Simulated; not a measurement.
Structure of amorphous Zr23O44 on rock-salt TiN (111) (periodic cell): The frame is taken from a snapshot of dynamics held at 1440 K (mean kinetic temperature of the stretch 1443 K), run with the CHGNet potential and a short-range wall. O and N atoms were pushed apart under 1.9 Å during the dynamics, to hinder bonds among them. The film was packed at a set density and make-up, and crystal atoms are held in the hot stages. The stretch lasted under a few ps.

```
Ti36Zr23N36O44
1.0
    9.00904     0.00000     0.00000
    0.00000    10.40274     0.00000
    0.00000     0.00000    18.27817
N Ti Zr O
36 36 23 44
Direct
  0.18127   0.11636   0.01580
  0.02726   0.36631   0.01607
  0.15481   0.58756   0.00984
  0.00203   0.84259   0.01074
  0.50597   0.08496   0.02722
  0.32305   0.35677   0.02630
  0.47759   0.57930   0.02284
  0.32067   0.82823   0.01736
  0.83573   0.10800   0.01376
  0.67117   0.29215   0.01108
  0.82061   0.56430   0.00545
  0.65429   0.83020   0.01284
  0.00000   0.00000   0.15056
  0.16667   0.25000   0.15056
  0.00000   0.50000   0.15056
  0.16667   0.75000   0.15056
  0.33333   0.00000   0.15056
  0.50000   0.25000   0.15056
  0.33333   0.50000   0.15056
  0.50000   0.75000   0.15056
  0.66666   0.00000   0.15056
  0.83333   0.25000   0.15056
  0.66666   0.50000   0.15056
  0.83333   0.75000   0.15056
  0.17808   0.43815   0.28362
  0.00158   0.14628   0.29779
  0.13236   0.90412   0.29436
  0.99253   0.64763   0.28631
  0.51930   0.42622   0.29251
  0.33798   0.17018   0.28382
  0.48342   0.90516   0.29033
  0.33374   0.68223   0.28709
  0.85245   0.40215   0.27709
  0.65812   0.15453   0.28245
  0.83108   0.90406   0.29234
  0.65826   0.64411   0.31477
  0.02423   0.21068   0.07250
  0.17754   0.42475   0.08719
  0.99706   0.67936   0.07473
  0.16644   0.91599   0.06894
  0.35778   0.16751   0.08015
  0.48588   0.43312   0.08916
  0.31851   0.67204   0.07906
  0.49530   0.89917   0.07264
  0.66787   0.17537   0.09238
  0.83284   0.41420   0.08716
  0.67071   0.65618   0.07939
  0.83293   0.93135   0.09406
  0.16667   0.08333   0.21763
  0.00000   0.33333   0.21763
  0.16667   0.58334   0.21763
  0.00000   0.83334   0.21763
  0.50000   0.08333   0.21763
  0.33333   0.33333   0.21763
  0.50000   0.58334   0.21763
  0.33333   0.83334   0.21763
  0.83333   0.08333   0.21763
  0.66666   0.33333   0.21763
  0.83333   0.58334   0.21763
  0.66666   0.83334   0.21763
  0.01520   0.00072   0.36273
  0.18088   0.23803   0.34687
  0.00904   0.50704   0.37914
  0.19577   0.74615   0.35673
  0.33175   0.98689   0.35017
  0.50949   0.24273   0.35494
  0.35664   0.51107   0.36146
  0.51129   0.74685   0.35242
  0.66488   0.99571   0.34573
  0.82750   0.24070   0.34450
  0.66699   0.48502   0.37111
  0.84201   0.75658   0.35573
  0.65456   0.07492   0.94515
  0.46023   0.94517   0.67749
  0.35526   0.47943   0.50254
  0.25511   0.45232   0.94062
  0.50799   0.66473   0.81314
  0.88981   0.60444   0.79788
  0.22823   0.85379   0.52343
  0.33796   0.63061   0.65608
  0.70257   0.64642   0.50998
  0.67038   0.44288   0.93704
  0.01696   0.05425   0.94113
  0.97420   0.43992   0.60415
  0.99172   0.33197   0.79162
  0.64341   0.23945   0.61000
  0.27621   0.18377   0.51024
  0.78792   0.06785   0.78619
  0.43664   0.32072   0.78634
  0.76531   0.98754   0.52787
  0.07748   0.10977   0.65716
  0.13598   0.75267   0.93164
  0.89278   0.79529   0.65917
  0.81898   0.75990   0.95767
  0.17831   0.85899   0.77940
  0.60739   0.05985   0.58745
  0.76459   0.93877   0.87777
  0.27462   0.02245   0.72349
  0.05492   0.49914   0.84306
  0.82965   0.06537   0.41775
  0.96219   0.17575   0.85792
  0.08948   0.25058   0.58797
  0.51665   0.55045   0.57139
  0.52787   0.21738   0.70247
  0.92473   0.97206   0.60964
  0.46079   0.43226   0.87724
  0.46518   0.11291   0.43034
  0.22908   0.28247   0.78045
  0.20837   0.50254   0.59380
  0.50803   0.59627   0.43838
  0.31435   0.35473   0.40682
  0.72982   0.71462   0.74671
  0.29912   0.71365   0.86089
  0.33060   0.85061   0.41190
  0.15498   0.58518   0.43757
  0.06308   0.84507   0.43694
  0.75565   0.36948   0.56065
  0.87805   0.59864   0.57820
  0.99176   0.95401   0.73758
  0.92544   0.21458   0.71890
  0.99172   0.75261   0.84286
  0.95985   0.47591   0.70493
  0.18527   0.94259   0.89115
  0.43635   0.28252   0.55035
  0.39545   0.78786   0.74006
  0.67591   0.66549   0.88986
  0.96358   0.33305   0.41222
  0.11048   0.78360   0.59914
  0.76785   0.42609   0.84731
  0.16969   0.08418   0.42920
  0.65804   0.98811   0.71053
  0.63329   0.15793   0.85346
  0.73078   0.80461   0.57609
  0.84666   0.55543   0.44097
  0.13810   0.69964   0.71526
  0.42463   0.49948   0.74336
  0.24439   0.03919   0.58175
  0.72012   0.82197   0.44023
  0.41162   0.79545   0.60564
```

All values below come from PBE, scalar-relativistic without spin-orbit coupling (plane waves to 420 eV, PAW). Sampling: a 2×2×1 Γ-centred mesh; Fermi-Dirac width 0.1 eV; no spin polarisation.

### Question
What static pressure (without the ions' kinetic part) does the frame have on this sampling and cutoff?

### Answer
-0.23 GPa

### Question
What forces act on the atoms?

### Answer

```tsv
atom	Fx	Fy	Fz
N1	-1.69	-1.66	-0.23
N2	-0.63	-2.36	0.62
N3	0.95	0.65	-0.17
N4	-0.29	2.15	0.53
N5	-0.35	-1.13	-0.08
N6	1.95	-2.15	-1.01
N7	1.59	-0.71	-0.19
N8	-0.05	0.17	0.14
N9	1.52	-1.83	0.60
N10	-0.38	3.11	-0.32
N11	-0.39	0.92	1.50
N12	-0.25	1.28	1.93
N13	0.48	0.24	0.23
N14	1.03	0.72	0.44
N15	-0.47	0.71	0.51
N16	-0.64	0.76	-0.53
N17	0.04	0.21	-0.67
N18	0.11	0.62	0.64
N19	0.10	1.45	1.68
N20	-0.18	0.08	-0.32
N21	-0.45	-0.22	0.56
N22	1.15	0.19	0.48
N23	0.09	-0.15	0.40
N24	-0.34	0.27	-0.12
N25	-0.23	-2.64	1.25
N26	0.01	2.36	-2.26
N27	3.67	0.29	-0.70
N28	0.70	1.53	1.85
N29	-1.38	-1.25	-0.17
N30	0.30	-0.73	0.50
N31	2.44	1.07	-1.35
N32	1.47	-2.46	-0.30
N33	-2.47	1.26	2.39
N34	0.92	1.50	0.97
N35	0.21	1.18	-0.54
N36	2.80	1.24	-2.66
Ti37	-1.61	-1.84	-0.60
Ti38	-2.66	1.08	0.96
Ti39	-0.02	-1.87	1.99
Ti40	0.62	1.28	2.64
Ti41	-2.95	-0.31	-0.31
Ti42	1.27	-0.96	-1.53
Ti43	1.43	-0.51	-0.35
Ti44	-0.33	0.55	0.37
Ti45	0.59	-0.48	-1.25
Ti46	0.50	1.58	-1.83
Ti47	-1.44	0.41	0.54
Ti48	0.88	-1.45	-1.87
Ti49	-0.74	-0.53	-0.14
Ti50	0.74	-0.61	-0.17
Ti51	-0.73	-0.06	0.42
Ti52	-0.60	-1.07	-0.07
Ti53	-0.69	-0.63	0.39
Ti54	0.15	0.13	0.70
Ti55	-0.01	0.29	0.68
Ti56	-0.46	0.50	-0.51
Ti57	0.57	-0.57	0.96
Ti58	-0.14	-0.03	0.62
Ti59	0.37	-0.63	0.21
Ti60	-0.59	-0.27	0.01
Ti61	-0.60	-0.56	1.07
Ti62	-1.94	1.46	-0.15
Ti63	-0.20	-1.41	-1.54
Ti64	-4.18	0.16	-0.05
Ti65	-0.60	3.74	-1.08
Ti66	-1.02	0.28	-0.58
Ti67	-0.21	1.26	-3.76
Ti68	-1.44	0.43	1.23
Ti69	0.03	-0.31	0.90
Ti70	1.40	0.13	1.22
Ti71	0.21	-0.06	-1.40
Ti72	-0.12	-1.74	-0.17
Zr73	0.66	-1.16	2.56
Zr74	-0.81	0.76	-1.56
Zr75	0.48	-0.08	1.94
Zr76	-0.98	1.15	0.43
Zr77	-0.12	-0.78	0.90
Zr78	-0.59	-0.06	0.64
Zr79	-1.29	0.31	0.25
Zr80	-1.12	-0.40	-0.40
Zr81	-0.67	-0.57	1.14
Zr82	-0.87	1.81	3.33
Zr83	0.99	-0.65	0.76
Zr84	-0.07	-0.47	-2.42
Zr85	2.40	1.24	3.78
Zr86	-2.16	2.12	-0.58
Zr87	-0.25	0.22	-1.02
Zr88	0.16	-1.25	1.20
Zr89	0.11	-0.62	-1.16
Zr90	0.99	-1.62	-1.64
Zr91	0.55	-2.84	0.50
Zr92	3.13	-0.28	1.71
Zr93	0.86	-0.56	-1.16
Zr94	-1.64	-0.14	-3.21
Zr95	0.11	-0.20	0.76
O96	-1.19	-1.77	-1.55
O97	1.05	1.01	-0.75
O98	-0.21	-0.53	-0.04
O99	1.22	-0.95	0.95
O100	-0.75	0.06	0.89
O101	-0.42	-0.12	-0.42
O102	0.19	0.65	-0.73
O103	-0.52	0.83	1.05
O104	0.32	1.05	1.05
O105	0.00	1.56	-1.26
O106	-0.29	0.31	0.89
O107	0.28	-0.56	-0.69
O108	-1.18	0.27	0.28
O109	0.08	0.41	0.08
O110	-0.04	-0.25	-0.99
O111	-0.13	-2.55	2.38
O112	0.10	-0.21	-1.28
O113	2.18	-1.15	-1.03
O114	2.10	-2.18	3.08
O115	2.19	-0.35	-0.73
O116	-1.00	-0.06	0.22
O117	2.02	0.01	1.02
O118	0.05	1.54	0.95
O119	-0.92	-0.41	0.48
O120	-2.07	-1.95	-2.43
O121	-0.29	0.58	0.68
O122	-0.89	-0.21	2.28
O123	-1.20	-0.51	-1.76
O124	1.42	1.29	0.68
O125	1.50	0.34	0.33
O126	-1.63	-1.30	-2.72
O127	1.15	0.33	-0.69
O128	-0.72	0.22	-1.37
O129	2.51	-0.41	-3.91
O130	-0.30	0.32	-1.48
O131	1.25	-0.66	1.73
O132	-0.79	1.90	-3.27
O133	0.32	1.01	1.19
O134	-1.35	0.92	-1.22
O135	-0.57	-0.04	1.00
O136	0.53	2.22	-0.88
O137	0.47	-1.50	-0.46
O138	-0.89	0.03	-0.31
O139	-0.26	0.81	-1.13
```
(forces in eV/Å)
